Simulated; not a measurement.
Step 4 of a relaxation of a melt-quenched model of amorphous Al$_{30}$O$_{33}$N$_{8}$. It is a model cell: composition and starting density were chosen by hand, and all elements were melted together.

```yaml
crystal:
  lattice:
    - [9.38943, -0.02032, 0.01655]
    - [-0.02032, 9.15911, -0.05760]
    - [0.01655, -0.05760, 9.32652]
  atoms:
    - { symbol: Al, position: [0.60575, 0.07355, 0.87486] }
    - { symbol: Al, position: [0.75649, 0.45880, 0.76392] }
    - { symbol: Al, position: [0.64245, 0.57271, 0.15549] }
    - { symbol: Al, position: [0.44149, 0.35717, 0.90404] }
    - { symbol: Al, position: [0.95314, 0.18698, 0.82462] }
    - { symbol: Al, position: [0.89643, 0.03281, 0.04775] }
    - { symbol: Al, position: [0.52391, 0.61547, 0.69044] }
    - { symbol: Al, position: [0.98386, 0.34659, 0.56867] }
    - { symbol: Al, position: [0.90199, 0.35186, 0.22806] }
    - { symbol: Al, position: [0.23510, 0.78281, 0.91155] }
    - { symbol: Al, position: [0.69823, 0.45720, 0.44242] }
    - { symbol: Al, position: [0.59745, 0.84037, 0.38335] }
    - { symbol: Al, position: [0.34165, 0.51861, 0.10929] }
    - { symbol: Al, position: [0.89097, 0.82504, 0.36735] }
    - { symbol: Al, position: [0.81814, 0.68583, 0.60225] }
    - { symbol: Al, position: [0.96779, 0.68148, 0.11581] }
    - { symbol: Al, position: [0.07873, 0.46525, 0.94455] }
    - { symbol: Al, position: [0.73210, 0.78993, 0.92047] }
    - { symbol: Al, position: [0.31889, 0.07112, 0.39876] }
    - { symbol: Al, position: [0.20834, 0.37144, 0.39733] }
    - { symbol: Al, position: [0.72776, 0.09966, 0.54951] }
    - { symbol: Al, position: [0.41021, 0.63516, 0.38961] }
    - { symbol: Al, position: [0.29276, 0.07998, 0.75269] }
    - { symbol: Al, position: [0.43414, 0.85834, 0.12174] }
    - { symbol: Al, position: [0.04809, 0.12066, 0.28975] }
    - { symbol: Al, position: [0.05835, 0.98414, 0.61079] }
    - { symbol: Al, position: [0.49584, 0.31597, 0.57704] }
    - { symbol: Al, position: [0.34002, 0.82475, 0.61930] }
    - { symbol: Al, position: [0.24710, 0.15889, 0.03116] }
    - { symbol: Al, position: [0.09005, 0.65626, 0.47856] }
    - { symbol: O, position: [0.34335, 0.25981, 0.47657] }
    - { symbol: O, position: [0.30362, 0.49854, 0.29335] }
    - { symbol: O, position: [0.74243, 0.69733, 0.42160] }
    - { symbol: O, position: [0.94896, 0.89087, 0.18513] }
    - { symbol: O, position: [0.87644, 0.90627, 0.90521] }
    - { symbol: O, position: [0.89997, 0.14821, 0.62095] }
    - { symbol: O, position: [0.23248, 0.16021, 0.22718] }
    - { symbol: O, position: [0.12589, 0.16371, 0.71145] }
    - { symbol: O, position: [0.73416, 0.44025, 0.25956] }
    - { symbol: O, position: [0.19115, 0.89844, 0.74628] }
    - { symbol: O, position: [0.94711, 0.38795, 0.81320] }
    - { symbol: O, position: [0.36885, 0.70221, 0.76801] }
    - { symbol: O, position: [0.44875, 0.96527, 0.29917] }
    - { symbol: O, position: [0.62177, 0.04746, 0.69033] }
    - { symbol: O, position: [0.05657, 0.13412, 0.97970] }
    - { symbol: O, position: [0.77731, 0.16364, 0.91921] }
    - { symbol: O, position: [0.32580, 0.69807, 0.05692] }
    - { symbol: O, position: [0.65070, 0.26166, 0.48204] }
    - { symbol: O, position: [0.26152, 0.73067, 0.46911] }
    - { symbol: O, position: [0.88312, 0.15802, 0.19513] }
    - { symbol: O, position: [0.74599, 0.96628, 0.40870] }
    - { symbol: O, position: [0.77804, 0.67332, 0.06698] }
    - { symbol: O, position: [0.52035, 0.45978, 0.05365] }
    - { symbol: O, position: [0.58709, 0.90725, 0.98701] }
    - { symbol: O, position: [0.36153, 0.01453, 0.58317] }
    - { symbol: O, position: [0.97283, 0.46621, 0.09789] }
    - { symbol: O, position: [0.00709, 0.66482, 0.30606] }
    - { symbol: O, position: [0.50839, 0.76754, 0.54232] }
    - { symbol: O, position: [0.07563, 0.66739, 0.94706] }
    - { symbol: O, position: [0.51389, 0.50511, 0.49787] }
    - { symbol: O, position: [0.28571, 0.94865, 0.01863] }
    - { symbol: O, position: [0.13584, 0.48146, 0.55290] }
    - { symbol: O, position: [0.12532, 0.01739, 0.43031] }
    - { symbol: N, position: [0.41666, 0.15844, 0.88840] }
    - { symbol: N, position: [0.25413, 0.38238, 0.98421] }
    - { symbol: N, position: [0.02393, 0.30477, 0.37524] }
    - { symbol: N, position: [0.83373, 0.47839, 0.58051] }
    - { symbol: N, position: [0.52492, 0.70758, 0.24361] }
    - { symbol: N, position: [0.97010, 0.80565, 0.55791] }
    - { symbol: N, position: [0.70693, 0.66420, 0.76662] }
    - { symbol: N, position: [0.55038, 0.41221, 0.74939] }
```

Method: PBE, scalar-relativistic without spin-orbit coupling (plane waves to 420 eV, PAW). Sampling: the zone centre alone; Fermi-Dirac width 0.02 eV; no spin polarisation.

Task: List the forces that the calculation returns.

Result: 
| atom | Fx | Fy | Fz |
|---|---|---|---|
| Al1 | 0.03 | -0.03 | -0.08 |
| Al2 | -0.09 | 0.16 | 0.01 |
| Al3 | 0.01 | 0.06 | -0.25 |
| Al4 | -0.23 | 0.00 | 0.09 |
| Al5 | -0.23 | -0.20 | -0.23 |
| Al6 | 0.06 | -0.17 | -0.16 |
| Al7 | 0.22 | 0.35 | 0.24 |
| Al8 | 0.02 | 0.22 | 0.09 |
| Al9 | -0.22 | -0.07 | -0.36 |
| Al10 | -0.10 | 0.09 | -0.11 |
| Al11 | 0.14 | 0.13 | 0.05 |
| Al12 | -0.17 | 0.23 | -0.04 |
| Al13 | -0.04 | -0.24 | -0.40 |
| Al14 | 0.08 | 0.19 | -0.42 |
| Al15 | 0.06 | 0.14 | 0.23 |
| Al16 | 0.06 | 0.04 | 0.00 |
| Al17 | 0.13 | 0.04 | -0.28 |
| Al18 | 0.06 | 0.14 | 0.05 |
| Al19 | 0.00 | 0.01 | -0.42 |
| Al20 | -0.04 | -0.06 | 0.09 |
| Al21 | -0.06 | -0.24 | -0.02 |
| Al22 | 0.01 | 0.01 | 0.09 |
| Al23 | 0.08 | 0.11 | -0.22 |
| Al24 | -0.11 | -0.09 | -0.09 |
| Al25 | 0.26 | -0.02 | 0.12 |
| Al26 | -0.31 | 0.17 | 0.17 |
| Al27 | -0.04 | 0.17 | -0.11 |
| Al28 | -0.06 | -0.07 | 0.10 |
| Al29 | 0.04 | -0.56 | 0.15 |
| Al30 | -0.09 | 0.17 | -0.17 |
| O31 | -0.10 | 0.06 | -0.03 |
| O32 | -0.10 | -0.05 | 0.03 |
| O33 | 0.05 | -0.16 | 0.06 |
| O34 | -0.20 | 0.03 | 0.09 |
| O35 | 0.02 | -0.09 | -0.24 |
| O36 | -0.11 | -0.01 | 0.19 |
| O37 | -0.17 | 0.02 | 0.03 |
| O38 | 0.18 | -0.05 | -0.17 |
| O39 | 0.13 | -0.18 | -0.05 |
| O40 | 0.13 | 0.05 | -0.13 |
| O41 | 0.03 | -0.12 | 0.08 |
| O42 | 0.07 | -0.15 | 0.00 |
| O43 | 0.09 | 0.05 | 0.17 |
| O44 | 0.16 | -0.08 | 0.07 |
| O45 | 0.11 | 0.01 | 0.01 |
| O46 | -0.14 | 0.12 | 0.12 |
| O47 | 0.27 | -0.08 | 0.05 |
| O48 | -0.09 | 0.10 | -0.07 |
| O49 | 0.00 | 0.02 | 0.05 |
| O50 | 0.06 | 0.38 | 0.25 |
| O51 | 0.02 | 0.11 | 0.07 |
| O52 | -0.13 | -0.23 | 0.05 |
| O53 | 0.11 | 0.10 | 0.18 |
| O54 | -0.04 | -0.09 | 0.00 |
| O55 | -0.06 | 0.04 | 0.05 |
| O56 | -0.06 | 0.18 | 0.34 |
| O57 | 0.03 | -0.22 | 0.22 |
| O58 | 0.07 | -0.03 | 0.08 |
| O59 | 0.10 | -0.13 | 0.05 |
| O60 | 0.01 | -0.21 | -0.07 |
| O61 | -0.19 | 0.37 | 0.11 |
| O62 | 0.08 | -0.07 | 0.00 |
| O63 | 0.03 | 0.02 | 0.22 |
| N64 | 0.00 | -0.05 | -0.01 |
| N65 | -0.06 | 0.31 | -0.11 |
| N66 | 0.10 | -0.03 | 0.25 |
| N67 | -0.11 | -0.03 | -0.09 |
| N68 | 0.18 | -0.15 | 0.08 |
| N69 | 0.11 | -0.16 | 0.09 |
| N70 | -0.05 | -0.12 | -0.10 |
| N71 | 0.06 | -0.16 | -0.08 |
(forces in eV/Å)
